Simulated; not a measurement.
The reference is InBi (space group P4/nmm, No. 129; relaxed with 0.1 eV smearing).

```
CELL_PARAMETERS angstrom
      4.92214     0.00000     0.00000
      0.00000     4.92214     0.00000
      0.00000     0.00000     4.86012
ATOMIC_POSITIONS crystal
  In 0.00000 0.00000 0.00000
  In 0.50000 0.50000 0.00000
  Bi 0.00000 0.50000 0.40343
  Bi 0.50000 0.00000 0.59657
```

Cartesian axes are those of the cell as printed.

All numbers come from PBE-D3(BJ) (plane waves to 420 eV, PAW, without spin-orbit coupling), earlier PAW set.

For the base:

The pressure is 0.0 GPa. The band gap is zero.

Perturbation: uniaxial strain ε_zz = +4.77 %, all other strain components held at zero, atoms relaxed at fixed cell.

Task: Estimate the effect on the largest internal atomic displacement, energy relative to the base, pressure and band gap.

Result: The largest internal atomic displacement comes out as 0.083 Å; the energy rises by 7.9 meV/atom; the pressure (mean of the normal stresses, compression positive) goes from zero to -1.4 GPa; the band gap stays zero.

No phonon test of stability was made.

The program is a first-principles code.
